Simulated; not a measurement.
Step 2 of the relaxation of N on the O site + N on the O site (second shell) + O vacancy in monoclinic HfO2, charge 0: positions (Å) and forces (eV/Å). Level of theory: PBE, PAW (plane waves to 420 eV). 2×2×2 shifted k-points, no spin polarisation. The relaxation began from host sites, with small random moves.

```
95
Lattice="10.3230 0.0000 0.0034 0.0000 10.4240 0.0000 -1.8001 0.0000 10.5525" Properties=species:S:1:pos:R:3:forces:R:3 pbc="T T T"
Hf     1.2346     0.2096     1.1087   -0.1703    0.0616   -0.1903
Hf     0.6939     2.4312     3.6361   -0.0836    0.0583   -0.0759
Hf     3.4736     2.8265     1.5471    0.2811    0.0330   -0.0846
Hf     3.0253     4.9747     4.1830    0.2047    0.0550   -0.1829
N     -0.2372     0.9267     4.4951    0.6566   -0.3905    0.6994
O      0.0273     1.7137     1.7926    0.0480    0.2021   -0.2713
O      1.4592     3.7914     5.1729    0.3469   -0.9784    0.0699
O      1.9168     3.9674     2.4853    0.0941    0.0893    0.0734
O      2.4168     1.2617     2.8144   -0.2721    0.0373    0.3178
O      2.8256     1.3357     0.1165   -0.0190   -0.0665    0.0436
O      4.2311     3.4896     3.4408   -0.0726    0.1631    0.0548
O      4.6814     4.3147     0.7947   -0.0134   -0.0631    0.0503
Hf     0.2081     0.1345     6.3795   -1.0943   -0.1282   -0.3667
Hf    -0.1222     2.3711     9.0123   -0.1778   -0.0045   -0.1343
Hf     2.5970     2.8854     6.9135    0.4005    0.4182    0.7192
Hf     2.1200     5.0023     9.4658   -0.2595    0.3238    0.2619
O     -1.3230     0.8962     9.7676    0.0634   -0.1095    0.0090
O     -0.8997     1.7125     7.1657   -0.0185    0.1180    0.1225
O      0.5384     3.8664    10.4279    0.0575    0.0317   -0.0126
O      0.9928     3.9493     7.8139    0.0460    0.1718   -0.0253
O      1.4750     1.2696     7.9519    0.4593    0.2449   -0.0539
O      3.3365     3.5086     8.7345   -0.1534    0.0562   -0.4181
O      3.7752     4.3210     6.0821    0.0392    0.0676    0.1562
Hf     1.2374     5.4290     1.0909   -0.1027   -0.0224    0.0140
Hf     0.7848     7.5879     3.7293   -0.1272    0.0262    0.2356
Hf     3.4695     8.0375     1.5298    0.1321   -0.3179   -0.3263
Hf     3.0510    10.1190     4.1304    0.8386   -0.4696   -0.1665
O     -0.4142     6.1011     4.4763    0.0529   -0.1750    0.0741
O      0.0344     6.9098     1.8393    0.0697    0.0145    0.0370
O      1.4923     9.1252     5.1816    0.0279   -0.1552   -0.2976
O      1.8743     9.1227     2.5028    0.2219    0.1706    0.1065
O      2.3737     6.4695     2.7702    0.0512    0.0795   -0.0457
O      2.8189     6.5511     0.1268    0.0713   -0.0078   -0.0474
O      4.2479     8.6899     3.4171   -0.5340    0.4218    0.0794
O      4.6860     9.5242     0.7928   -0.1344   -0.0609    0.0600
Hf     0.3289     5.4303     6.3729   -0.2076    0.3384    0.1914
Hf    -0.1260     7.5883     9.0132    0.1198    0.1364   -0.1869
Hf     2.5861     8.0367     6.8281   -0.1625    0.2853    0.1372
Hf     2.1152    10.1852     9.4518    0.2101    0.1127   -0.2742
O     -1.3201     6.1019     9.7522   -0.0252   -0.0928    0.0721
O     -0.8576     6.8980     7.1270   -0.0018   -0.1677    0.0492
O      0.5409     9.0836    10.4370   -0.0542   -0.0042    0.1019
O      1.0050     9.1536     7.8206    0.1639   -0.4721    0.2518
O      1.4732     6.4784     8.0428    0.1230   -0.1644   -0.0077
O      1.9183     6.5606     5.3990   -0.0677   -0.2259   -0.0124
O      3.3337     8.7139     8.7122    0.1532   -0.0645    0.1127
O      3.7654     9.5567     6.0690    0.0742    0.1372   -0.0563
Hf     6.4022     0.2201     1.1058    0.1762   -0.1147    0.2233
Hf     5.9559     2.3776     3.7471    0.0844   -0.2151   -0.0707
Hf     8.6187     2.8202     1.5334   -0.3500    0.0854   -0.1507
Hf     8.1731     4.9981     4.1935   -0.1742    0.0927   -0.0944
O      4.7066     0.9029     4.5017   -0.2857    0.0734   -0.0590
O      5.2055     1.7070     1.8495   -0.1032    0.0012   -0.0647
O      6.5897     3.8692     5.1538    0.0684    0.0992    0.0513
O      7.0596     3.9448     2.5197   -0.2601    0.1436   -0.0502
O      7.5569     1.2769     2.7727   -0.1183    0.1899   -0.0978
O      7.9819     1.3383     0.1135   -0.0408    0.0137    0.0464
O      9.3667     3.5368     3.4244   -0.0819    0.0694   -0.2946
O      9.8409     4.3059     0.8041    0.0269    0.0807   -0.0246
Hf     5.5407     0.2258     6.3867   -0.3578   -0.3383   -0.2562
Hf     5.0575     2.3800     9.0280    0.2549   -0.2450    0.0572
Hf     7.7479     2.8195     6.8355    0.0049    0.0915   -0.2036
Hf     7.2848     4.9901     9.4598    0.0264   -0.0785    0.0023
O      3.8407     0.8950     9.7480   -0.0439    0.0554    0.0139
O      4.2621     1.7083     7.1093   -0.1740    0.0343   -0.0425
O      5.6965     3.8712    10.4310   -0.0541   -0.0875    0.0466
O      6.1515     3.9391     7.8028   -0.1186   -0.0015   -0.0820
O      6.6196     1.2780     8.0499   -0.0481   -0.0769   -0.0729
O      7.0559     1.3442     5.4104    0.0456    0.1858   -0.0494
O      8.4901     3.5033     8.7146    0.0584    0.0714    0.2018
O      8.9374     4.3218     6.0804    0.0171   -0.0577   -0.0417
Hf     6.3973     5.4433     1.1023   -0.0140   -0.1078    0.0567
Hf     5.9592     7.5810     3.7441    0.5098    0.1520   -0.0209
Hf     8.6454     8.0389     1.5512   -0.2120    0.1822    0.0217
Hf     8.2558    10.1891     4.2378    0.4026    0.2095    0.0191
O      4.7394     6.0999     4.4770   -0.0900   -0.0438   -0.0097
O      5.1870     6.9256     1.8358    0.0515   -0.0665   -0.0040
O      6.5752     9.0761     5.1315   -0.4750   -0.0463    0.1702
O      7.0707     9.1665     2.5371   -0.1373   -0.1605   -0.3460
O      7.5360     6.4746     2.7556   -0.0681   -0.0094    0.1233
O      7.9786     6.5512     0.1295    0.0448   -0.0264    0.0446
O      9.4012     8.6756     3.4381    0.0838   -0.0263   -0.1686
O      9.8431     9.5314     0.7987    0.0790    0.0057    0.0901
Hf     5.5122     5.4422     6.3766   -0.0183   -0.1106    0.1697
Hf     5.0625     7.5932     9.0219   -0.1413    0.0583   -0.0255
Hf     7.7389     8.0485     6.8268   -0.1193    0.0274   -0.1968
Hf     7.2892    10.1948     9.4504    0.0710   -0.1397    0.0375
O      3.8450     6.1018     9.7528   -0.0477    0.0040    0.0062
O      4.2972     6.9237     7.1123    0.0408    0.0038   -0.0147
O      5.7039     9.0780    10.4367    0.0423    0.0655    0.0238
O      6.1291     9.1639     7.8108    0.0641   -0.0258    0.0125
O      6.6130     6.4555     8.0611   -0.0591   -0.0733    0.0078
O      7.0745     6.5449     5.4008    0.0494   -0.0887   -0.1046
O      8.4890     8.6960     8.7406   -0.1656   -0.0415    0.2779
N      8.8878     9.5108     6.1266    0.3013    0.4730   -0.0220
```

The cell's energy here lies 0.55 eV above the relaxed end, reached after 7 steps.
